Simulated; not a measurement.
## MgCO₃ (R-3c, No. 167)

Computed with PBE-D3(BJ) (PAW).

Numerical settings: plane-wave cutoff 520 eV, scalar-relativistic PAW data made under PBE.

Cell: relaxed at this level.

- equilibrium volume per atom: 9.43 Å³/atom
- equilibrium lattice constant a: 4.662 Å
- lattice parameter c: 15.023 Å

Note: the bulk modulus comes from volumes at which shape and atoms were relaxed.
